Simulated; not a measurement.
Input and output of a self-consistent single point for SrF2 (I4mm, 3 atoms in the cell) (unnamed code).

Method of the run: PBE, PAW files (plane waves; the unnamed code).

The change in words: lattice scaled by 0.98; basis.ecutwfc: 30.9 Ry → 37.1 Ry. Reference geometry:
```yaml
crystal:
  lattice:
    - [0.00000, 2.88550, 2.88550]
    - [2.88550, 0.00000, 2.88550]
    - [2.88550, 2.88550, 0.00000]
  atoms:
    - { symbol: Sr, position: [0.00866, 0.00866, 0.99134] }
    - { symbol: F, position: [0.25000, 0.25000, 0.25000] }
    - { symbol: F, position: [0.75000, 0.75000, 0.75000] }
```

Reference input (self-consistent single point, DFT, PBE, plane waves, PAW files): basis.ecutwfc = 30.9 Ry; kpoints.mp_grid.grid = 7 7 7; hamiltonian.xc = pbe; hamiltonian.pseudopotentials = {kind: paw} (the program's default PAW files); scf.occupations.method = fermi_dirac; scf.occupations.width = 0.0015 Ry. This run's input differs from it in these lines:

Unnamed-code input:
```diff
@@ -3,5 +3,5 @@
   lattice:
-    - [0.000000, 2.885500, 2.885500]
-    - [2.885500, 0.000000, 2.885500]
-    - [2.885500, 2.885500, 0.000000]
+    - [0.000000, 2.827790, 2.827790]
+    - [2.827790, 0.000000, 2.827790]
+    - [2.827790, 2.827790, 0.000000]
   atoms:
@@ -11,3 +11,3 @@
 basis:
-  ecutwfc: 30.9 Ry
+  ecutwfc: 37.1 Ry
 kpoints:
```

The program printed (abridged):

```
SCF iter   1: F=—  HF=-5169.465060 eV  |F-HF|=—  |Δ(HF+E_count)|=         —  Δρ=1.33e-1  dr2=7.44e0  ethr=3.10e-3  ⟨swp⟩=10.1  Hψ=4690  notcnv=0
all-band conjugate gradients solve this SCF's bands
preconditioner: auto → none
SCF iter   2: F=—  HF=-5167.651590 eV  |F-HF|=—  |Δ(HF+E_count)|=    1.81e0  Δρ=8.75e-2  dr2=2.15e0  ethr=3.10e-3  ⟨swp⟩=4.0  Hψ=1912  notcnv=0
   [... lines left out ...]
SCF iter   5: F=—  HF=-5167.104155 eV  |F-HF|=—  |Δ(HF+E_count)|=   5.38e-3  Δρ=1.00e-3  dr2=4.27e-4  ethr=2.35e-5  ⟨swp⟩=3.0  Hψ=1340  notcnv=0
SCF iter   6: F=—  HF=-5167.104024 eV  |F-HF|=—  |Δ(HF+E_count)|=   1.31e-4  Δρ=1.59e-4  dr2=1.22e-5  ethr=1.78e-6  ⟨swp⟩=2.3  Hψ=1010  notcnv=0
SCF iter   7: F=—  HF=-5167.103943 eV  |F-HF|=—  |Δ(HF+E_count)|=   8.03e-5  Δρ=1.98e-5  dr2=1.44e-7  ethr=5.07e-8  ⟨swp⟩=2.2  Hψ=1077  notcnv=0
SCF iter   8: F=-5167.103943 eV  HF=-5167.103943 eV  |F-HF|=1.14e-8  |Δ(HF+E_count)|=   1.88e-8  Δρ=4.76e-6  dr2=1.39e-8  ethr=4.17e-10  ⟨swp⟩=7.3  Hψ=3795  notcnv=0
SCF 1 converged in 8 iterations: F = -5167.103943 eV  dr2 = 1.39e-8
Free energy (F): -5167.103943 eV
Internal energy: -5167.103943 eV  (E = F + TS)
E sigma→0 (E₀):  -5167.103943 eV
Fermi energy:    7.537798 eV
--- Forces (eV/Å), atoms counted from 1 ---
  atom   1  Sr    -0.00000000    -0.00000000    -0.30538196
  atom   2  F      0.00000000    -0.00000000     0.15267244
  atom   3  F     -0.00000000     0.00000000     0.15267244
--- Stress (GPa, compression-positive) ---
        8.791242       0.000000       0.000000
        0.000000       8.791242       0.000000
        0.000000       0.000000       8.706864
  P = ⅓ Tr σ = 8.7631 GPa (87.631 kbar)
  The stress holds the Pulay correction. Without it, at fixed plane waves, as pw.x and ABINIT print it: P = 8.7421 GPa
```

The run converged in 8 iterations. Against the reference run the free energy rises by 32.9 meV/atom, the pressure goes from 3.28 to 8.76 GPa, the largest force goes from 0.234 to 0.305 eV/Å and the gap on the mesh goes from 7.047 to 7.396 eV.

The starting cell has typed, rounded lattice constants, without a prior relaxation at this level. Its lattice was rescaled by up to half a per cent. One atom was moved a little off its site on purpose. For this run, on top of that: lattice scaled by 0.98. The unnamed code's pressure includes its estimate of the finite-basis (Pulay) stress.
